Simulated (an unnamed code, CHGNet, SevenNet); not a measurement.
**SrSnO3 (Pm-3m, No. 221, 5 atoms in the cell; start mp-546973; a measured phase of this formula has another space group): equilibrium lattice constant a by level of theory**

No measured value is used here.

| level (code) | value (Å) |
|---|---|
| CHGNet-r²SCAN | 4.070 |
| SevenNet-0 | 4.113 |
| SevenNet-l3i5 | 4.112 |
| LDA (unnamed code) | ? |
| PBEsol (unnamed code) | 4.059 |

Problem. Fill in the missing entries.

Solution. 
- LDA (unnamed code), value (Å): 4.019

CHGNet-r²SCAN, SevenNet-0, SevenNet-l3i5, LDA, PBEsol: the relaxation could not lower the start's symmetry, so the cell can be a saddle point above a distorted one. The unnamed code's density-functional and Hartree–Fock values are scalar-relativistic unless marked +SOC, with PAW data made under PBE.

Machine-learned potentials (CHGNet-r²SCAN, SevenNet-0, SevenNet-l3i5) are trained on DFT data: a solid inside that data is no test of them.

A start named mp-… is a Materials Project structure, which need not be a measured phase.
